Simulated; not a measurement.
**Cd: response to strain**

The reference is Cd in the hcp (Mg type) structure (space group P6_3/mmc, No. 194; a = 3.029 Å, c = 5.759 Å; relaxed with 0.1 eV smearing).

Strains are applied to the cell and any free atomic positions relax.

All numbers come from an electronic-structure code, PBE, PAW, cutoff 420 eV, no spin-orbit coupling.

Notes on the quantities. energy relative to the base: free energy F.

| isotropic strain (%) | energy relative to the base (meV/atom) |
|---|---|
| -3 | 29.8 |
| -2.5 | 20.2 |
| -2 | 12.6 |
| 0 | 0.0 |
| 1 | ? |
| 1.5 | 5.8 |
| 2 | 10.1 |
| 2.5 | 15.3 |
| 3 | 21.5 |

Task: Fit ΔE = Aε² + Bε³ (ε in %) to the rows shown and predict the withheld row.

Result: Least squares on the printed values gives A = 2.85 and B = -0.15 meV/atom (largest residual 0.1 meV/atom); this predicts 2.7 meV/atom, and the run gives 2.7 meV/atom, in agreement.

Stability against distortions was not tested.
